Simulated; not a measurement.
Consider interstitial H in epsilon TaN, neutral cell. Level of theory: PBE, PAW (plane waves to 420 eV).

Cell of 72 host sites held at the relaxed PBE lattice; a 2×2×3 k-point mesh shifted by half a step along c; Fermi-Dirac width 0.10 eV, spin-restricted; finite-size errors left in. Energies are static. Spin-orbit coupling is left out. Sites that were not tried may lie lower.

Barriers: single points on a 4×4×4 k-point mesh shifted by half a step along c at the bands' geometries (they differ from the bands' own by up to 0.06 eV, and are uncertain by about as much).

The step: H moves alone to another site. Atoms about the jump, Cartesian Å from the middle of the jump, before and after:

```tsv
atom	x0	y0	z0	x1	y1	z1
H1	0.00	0.00	1.46	0.00	0.00	-1.46
N2	0.99	-1.71	0.01	0.99	-1.71	-0.01
Ta3	-0.61	1.06	-0.03	-0.61	1.06	0.03
N4	-1.63	-0.74	-0.01	-1.63	-0.74	0.01
N5	1.45	1.05	-0.01	1.45	1.05	0.01
Ta6	-0.61	-2.02	1.46	-0.60	-1.98	1.46
Ta7	-0.60	-1.98	-1.46	-0.61	-2.02	-1.46
Ta8	2.05	-0.48	1.46	2.01	-0.47	1.46
Ta9	2.01	-0.47	-1.46	2.05	-0.48	-1.46
```

Task: Give the saddle-point geometry and the barrier.

Result: 
```json
[
 {"atom": "H1", "x": "0.18", "y": "-0.49", "z": "0.00"},
 {"atom": "N2", "x": "1.13", "y": "-1.87", "z": "-0.01"},
 {"atom": "Ta3", "x": "-0.61", "y": "1.03", "z": "0.00"},
 {"atom": "N4", "x": "-1.76", "y": "-0.73", "z": "0.00"},
 {"atom": "N5", "x": "1.49", "y": "1.10", "z": "0.00"},
 {"atom": "Ta6", "x": "-0.59", "y": "-1.93", "z": "1.43"},
 {"atom": "Ta7", "x": "-0.59", "y": "-1.93", "z": "-1.44"},
 {"atom": "Ta8", "x": "2.02", "y": "-0.46", "z": "1.45"},
 {"atom": "Ta9", "x": "2.02", "y": "-0.46", "z": "-1.46"}
]
```
It lies 2.38 eV above the start and 2.38 eV above the end. The saddle point's order was not checked, and it lies on a symmetry element of the cell, where a band can be held. Symmetry-equivalent saddle points exist between the same ends.
